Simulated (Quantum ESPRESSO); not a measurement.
**Worked example: self-consistent single point of LaPd2 (I4/mmm, 3 atoms in the cell) in Quantum ESPRESSO**

Method: PBEsol, GBRV 1.5 ultrasoft (PBESOL) pseudopotentials (plane waves; Quantum ESPRESSO).

The input file:

```fortran
&control
    calculation = 'scf'
    prefix = 'LaPd2'
    outdir = './out'
    pseudo_dir = './'
    tprnfor = .true.
    tstress = .true.
/
&system
    ibrav = 0
    nat = 3
    ntyp = 2
    ecutwfc = 40
    ecutrho = 320
    occupations = 'smearing'
    smearing = 'fermi-dirac'
    degauss = 0.0073499
/
&electrons
    conv_thr = 1.0d-10
/
ATOMIC_SPECIES
La   138.9055  la_pbesol_v1.uspp.F.UPF
Pd   106.4200  pd_pbesol_v1.4.uspp.F.UPF
ATOMIC_POSITIONS crystal
La    0.000000000    0.000000000    0.000000000
Pd    0.750000000    0.250000000    0.500000000
Pd    0.250000000    0.750000000    0.500000000
K_POINTS automatic
9 9 9  0 0 0
CELL_PARAMETERS angstrom
  -1.974819000     1.974819000     4.406890000
   1.974819000    -1.974819000     4.406890000
   1.974819000     1.974819000    -4.406890000
```

Output (repeated stretches shortened):

```
     Message from routine setup:
     using ibrav=0 with symmetry is DISCOURAGED, use correct ibrav instead
     G-vector sticks info
     --------------------
     sticks:   dense  smooth     PW     G-vecs:    dense   smooth      PW
     Sum        2233    1113    357                44891    15805    2879

     bravais-lattice index     =            0
     lattice parameter (alat)  =       9.8593  a.u.
     unit-cell volume          =     463.9203 (a.u.)^3
     number of atoms/cell      =            3
     number of atomic types    =            2
     number of electrons       =        43.00
     number of Kohn-Sham states=           26
     kinetic-energy cutoff     =      40.0000  Ry
     charge density cutoff     =     320.0000  Ry
     scf convergence threshold =      1.0E-10
     mixing beta               =       0.7000
     number of iterations used =            8  plain     mixing
     Exchange-correlation= SLA  PW   PSX  PSC
                           (   1   4  10   8   0   0   0)

     crystal axes: (cart. coord. in units of alat)
               a(1) = (  -0.378512   0.378512   0.844664 )
               a(2) = (   0.378512  -0.378512   0.844664 )
               a(3) = (   0.378512   0.378512  -0.844664 )

     reciprocal axes: (cart. coord. in units 2 pi/alat)
               b(1) = (  0.000000  1.320963  0.591951 )
               b(2) = (  1.320963  0.000000  0.591951 )
               b(3) = (  1.320963  1.320963  0.000000 )

     ./la_pbesol_v1.uspp.F.UPF
     Pseudo is Ultrasoft + core correction, Zval = 11.0
     Using radial grid of  995 points,  8 beta functions with:
     Q(r) pseudized with  8 coefficients,  rinner =    1.700   1.700   1.700
                                                       1.700   1.700   1.700
                                                       1.700

     ./pd_pbesol_v1.4.uspp.F.UPF
     Pseudo is Ultrasoft + core correction, Zval = 16.0
     Using radial grid of  887 points,  6 beta functions with:
     Q(r) pseudized with  8 coefficients,  rinner =    1.130   1.130   1.130
                                                       1.130   1.130

     atomic species   valence    mass     pseudopotential
     La               11.00   138.90550     La( 1.00)
     Pd               16.00   106.42000     Pd( 1.00)

     16 Sym. Ops., with inversion, found

   Cartesian axes

     site n.     atom                  positions (alat units)
         1        La     tau(   1) = (   0.0000000   0.0000000   0.0000000  )
         2        Pd     tau(   2) = (   0.0000000   0.3785116   0.4223322  )
         3        Pd     tau(   3) = (   0.3785116   0.0000000   0.4223322  )

     number of k points=    75  Fermi-Dirac smearing, width (Ry)=  0.0073
                       cart. coord. in units 2pi/alat
        k(    1) = (   0.0000000   0.0000000   0.0000000), wk =   0.0027435
        k(    2) = (   0.1467737   0.1467737   0.0000000), wk =   0.0109739
        k(    3) = (   0.2935474   0.2935474   0.0000000), wk =   0.0109739
   [... 72 lines left out ...]

     Dense  grid:    44891 G-vectors     FFT dimensions: (  60,  60,  60)

     Smooth grid:    15805 G-vectors     FFT dimensions: (  40,  40,  40)

     Initial potential from superposition of free atoms

     starting charge      41.9706, renormalised to      43.0000

     negative rho (up, down):  2.297E-01 0.000E+00

     Self-consistent Calculation

     iteration #  1     ecut=    40.00 Ry     beta= 0.70
     Davidson diagonalization with overlap
     ethr =  1.00E-02,  avg # of iterations =  2.0

     negative rho (up, down):  1.453E-01 0.000E+00

     total energy              =    -481.69367590 Ry
     estimated scf accuracy    <      22.34251833 Ry

     iteration #  2     ecut=    40.00 Ry     beta= 0.70
     Davidson diagonalization with overlap
     ethr =  1.00E-02,  avg # of iterations =  7.3

     negative rho (up, down):  1.542E-01 0.000E+00

     total energy              =    -494.90725386 Ry
     estimated scf accuracy    <      65.82857255 Ry

     iteration #  3     ecut=    40.00 Ry     beta= 0.70
     Davidson diagonalization with overlap
     ethr =  1.00E-02,  avg # of iterations =  4.3

     negative rho (up, down):  1.553E-01 0.000E+00

     total energy              =    -500.06020341 Ry
     estimated scf accuracy    <       6.84405756 Ry

   [... 14 blocks of this kind left out ...]

     iteration # 18     ecut=    40.00 Ry     beta= 0.70
     Davidson diagonalization with overlap
     ethr =  2.16E-12,  avg # of iterations =  2.3

     negative rho (up, down):  2.059E-01 0.000E+00

     total energy              =    -499.58509690 Ry
     estimated scf accuracy    <          3.2E-10 Ry

     iteration # 19     ecut=    40.00 Ry     beta= 0.70
     Davidson diagonalization with overlap
     ethr =  7.35E-13,  avg # of iterations =  4.1

     negative rho (up, down):  2.059E-01 0.000E+00

     End of self-consistent calculation

          k = 0.0000 0.0000 0.0000 (  1985 PWs)   bands (ev):

   -36.3740 -36.3380 -36.2377 -36.2377 -36.0691 -36.0691 -18.6705  -2.4311
    -2.2601  -2.2601   8.4617   9.5396   9.7548   9.8043  10.7425  10.7425
    11.4660  11.7170  11.7170  12.8017  13.5962  13.7540  15.5508  15.6064
    15.6064  16.2011

          k = 0.1468 0.1468 0.0000 (  1991 PWs)   bands (ev):

   -36.3718 -36.3401 -36.2400 -36.2163 -36.0914 -36.0673 -18.6610  -2.4264
    -2.3266  -2.3075   8.7570   9.6923   9.9664   9.9711  10.6363  10.8635
    11.3689  11.6123  11.7427  12.7003  13.0672  13.8385  14.9175  15.5761
    15.6693  16.2978

   [... 73 blocks of this kind left out ...]

     the Fermi energy is    13.8507 ev

!    total energy              =    -499.58509690 Ry
     estimated scf accuracy    <          9.2E-12 Ry
     smearing contrib. (-TS)   =      -0.00450841 Ry
     internal energy E=F+TS    =    -499.58058848 Ry

     The total energy is F=E-TS. E is the sum of the following terms:
     one-electron contribution =    -189.33630765 Ry
     hartree contribution      =     121.95206891 Ry
     xc contribution           =    -111.25393432 Ry
     ewald contribution        =    -320.94241541 Ry

     convergence has been achieved in  19 iterations

     negative rho (up, down):  2.059E-01 0.000E+00

     Forces acting on atoms (cartesian axes, Ry/au):

     atom    1 type  1   force =     0.00000000    0.00000000    0.00000000
   [... zero for the other atoms too ...]

     Total force =     0.000000     Total SCF correction =     0.000000

     negative rho (up, down):  2.059E-01 0.000E+00
          total   stress  (Ry/bohr**3)                   (kbar)     P=      -14.07
  -0.00011537  -0.00000000  -0.00000000          -16.97       -0.00       -0.00
  -0.00000000  -0.00011537  -0.00000000           -0.00      -16.97       -0.00
  -0.00000000  -0.00000000  -0.00005628           -0.00       -0.00       -8.28

   JOB DONE.
```

The run converged in 19 iterations.

The starting cell comes from a database of computed structures (which also holds hypothetical and non-ambient phases and stackings), without a prior relaxation at this level. Its lattice was rescaled by a random factor within 2.5 % of one. Spin polarisation is off.

Cost on one core of a shared machine: roughly 4 min.
